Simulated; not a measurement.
# What P on a Al site, symmetric start does to AlAs

Base system: a 16-atom supercell of AlAs in the zinc blende structure (space group F-43m, No. 216; a = 5.728 Å) at its relaxed geometry.

The change: a neutral P on a Al site, symmetric start, atoms relaxed at fixed cell.

Calculations: unnamed code, PBE, PAW, cutoff 420 eV, no spin-orbit coupling. Γ-centred 4×4×4 mesh, Fermi–Dirac width 0.01 eV.

```json
{
 "pressure": "0.3 GPa (base 0.0 GPa)",
 "energy_gained_by_relaxation": "0.02 eV",
 "largest_displacement_of_a_host_atom_from_its_site_in_the_perfect_cell": "0.03 Å",
 "mean_distance_from_the_defect_site_to_its_nearest_host_atoms": "2.51 Å (base 2.48 Å)"
}
```

The magnetic state is the one reached from the starting moments; the real material's order can differ, and small cells can't hold many antiferromagnetic ones. In so small a cell the defect repeats every few ångströms: this is an ordered compound, not a dilute defect. A case with no gap was solved on a k-mesh chosen for an insulator, which is coarse for it. The defect started on the symmetric site and kept its symmetry, so it may sit on a saddle. Starting moments died away, wholly or in part, for P on a Al site; another magnetic solution may exist. The defect cell is spin-polarised and ends with 0.0 μB.
